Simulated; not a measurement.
Defect migration in fcc Cu: Ag-vacancy pair (Ag on one host Cu site, one Cu site vacant), neutral cell. Computed with PBE, PAW (plane waves to 420 eV).

32-site cell at the relaxed PBE lattice, a 2×2×2 k-point mesh shifted by half a step, smearing 0.10 eV, spin-restricted, no finite-size correction. No zero-point or tunnelling terms. Forms of the defect that were not tried may lie lower.

Barriers: single points on a 4×4×4 k-point mesh shifted by half a step at the bands' geometries (they differ from the bands' own by up to 0.19 eV, and are uncertain by about as much).

Relaxed starting cell (atoms counted from 1):

```yaml
crystal:
  lattice:
    - [7.26000, 0.00000, 0.00000]
    - [0.00000, 7.26000, 0.00000]
    - [0.00000, 0.00000, 7.26000]
  atoms:
    - { symbol: Ag, position: [0.99959, 0.01674, 0.01926] }
    - { symbol: Cu, position: [0.99956, 0.00264, 0.49817] }
    - { symbol: Cu, position: [0.99955, 0.49599, 0.00472] }
    - { symbol: Cu, position: [0.99950, 0.49688, 0.49946] }
    - { symbol: Cu, position: [0.49946, 0.00025, 0.00269] }
    - { symbol: Cu, position: [0.49964, 0.00026, 0.50570] }
    - { symbol: Cu, position: [0.49954, 0.50328, 0.00283] }
    - { symbol: Cu, position: [0.49959, 0.49909, 0.50132] }
    - { symbol: Cu, position: [0.99947, 0.25523, 0.74695] }
    - { symbol: Cu, position: [0.99956, 0.74450, 0.25772] }
    - { symbol: Cu, position: [0.99957, 0.74893, 0.75116] }
    - { symbol: Cu, position: [0.49955, 0.25226, 0.25454] }
    - { symbol: Cu, position: [0.49960, 0.25149, 0.74880] }
    - { symbol: Cu, position: [0.49947, 0.74633, 0.25389] }
    - { symbol: Cu, position: [0.49949, 0.75033, 0.75275] }
    - { symbol: Cu, position: [0.26066, 0.99857, 0.26066] }
    - { symbol: Cu, position: [0.25060, 0.00153, 0.74909] }
    - { symbol: Cu, position: [0.24715, 0.49766, 0.25323] }
    - { symbol: Cu, position: [0.24837, 0.50097, 0.75101] }
    - { symbol: Cu, position: [0.73838, 0.99834, 0.26050] }
    - { symbol: Cu, position: [0.74853, 0.00152, 0.74907] }
    - { symbol: Cu, position: [0.75189, 0.49780, 0.25309] }
    - { symbol: Cu, position: [0.75073, 0.50098, 0.75103] }
    - { symbol: Cu, position: [0.26063, 0.25819, 0.00062] }
    - { symbol: Cu, position: [0.24760, 0.25082, 0.50063] }
    - { symbol: Cu, position: [0.25062, 0.74665, 0.00412] }
    - { symbol: Cu, position: [0.24834, 0.74861, 0.50319] }
    - { symbol: Cu, position: [0.73845, 0.25811, 0.00061] }
    - { symbol: Cu, position: [0.75160, 0.25076, 0.50032] }
    - { symbol: Cu, position: [0.74846, 0.74669, 0.00397] }
    - { symbol: Cu, position: [0.75078, 0.74861, 0.50321] }
```

End state 1 differs by these moves (Å; atoms that move under 0.08 Å are left out):

```json
[
 {"atom": "1", "element": "Ag", "Δx": "0.00", "Δy": "1.57", "Δz": "1.57"},
 {"atom": "2", "element": "Cu", "Δx": "0.00", "Δy": "-0.06", "Δz": "0.07"},
 {"atom": "3", "element": "Cu", "Δx": "0.00", "Δy": "0.07", "Δz": "-0.06"},
 {"atom": "9", "element": "Cu", "Δx": "0.00", "Δy": "-0.06", "Δz": "0.07"},
 {"atom": "10", "element": "Cu", "Δx": "0.00", "Δy": "0.07", "Δz": "-0.06"}
]
```

### Question
What is the computed forward and backward barriers to end state 1 (PBE, PAW)?

### Answer
forward 0.60 eV, backward 0.60 eV; at the saddle point atom 1 has neighbours 4 Cu at 2.49, 4 Cu at 2.83 Å. The saddle point's order was not checked, and it lies on a symmetry element of the cell, where a band can be held.
